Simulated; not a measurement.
Starting structure for the (111) surface of germanium, C on one of 1 atoms of the third shell, Cl on every dangling bond (bottom of the slab: built like the top, H on every dangling bond, free).

```
CELL_PARAMETERS angstrom
      4.07294     0.00000     0.00000
     -2.03647     3.52727     0.00000
      0.00000     0.00000    31.00000
ATOMIC_POSITIONS crystal
  Ge 0.00000 0.00000 0.31519
  Ge 0.33333 0.66667 0.34201
  Ge 0.33333 0.66667 0.42247
  Ge 0.66667 0.33333 0.44929
  Ge 0.66667 0.33333 0.52974
  C  0.00000 0.00000 0.55656
  Ge 0.00000 0.00000 0.63702
  Ge 0.33333 0.66667 0.66384
  H  0.00000 0.00000 0.26455
  Cl 0.33333 0.66667 0.73545
```

Method: PBE (plane waves to 420 eV, PAW).

Slab: 10 atoms, 14.6 Å thick at the start with caps and adatoms; k 8x8x1, smearing 0.025 eV, dipole-corrected; 2 atoms held, the rest relaxed; held to the start's symmetry, so lower structures may exist; no spin (every dangling bond is capped; no spin-polarised run to compare), no spin-orbit, no U. Held atoms (counted from 1): 4, 5.

Q: Which atoms move most when this structure relaxes, how far, and what energy is gained?

A: the energy falls by 1.08 eV; no new bond forms, but the C–Ge bond along the normal (C6–Ge7) shortens strongly. In PBE it lies 0.18 eV a 1x1 cell over the lowest computed structure of the same composition (C on one of 1 atoms under the surface, Cl on every dangling bond). Moves over a fifth of the largest (Å, atoms counted from 1):

| atom | Δx | Δy | Δz |
|---|---|---|---|
| Cl10 | 0.00 | 0.00 | -0.80 |
| Ge7 | 0.00 | 0.00 | -0.78 |
| Ge8 | 0.00 | 0.00 | -0.75 |
| C6 | 0.00 | 0.00 | -0.27 |

Path of the relaxation:

```tsv
step	E − E_final (eV)	largest force component (eV/Å)
1	1.085	1.669
2	0.743	1.120
3	0.451	0.571
4	0.187	0.427
5	0.044	0.188
6	0.001	0.044
7	0.000	0.011
```
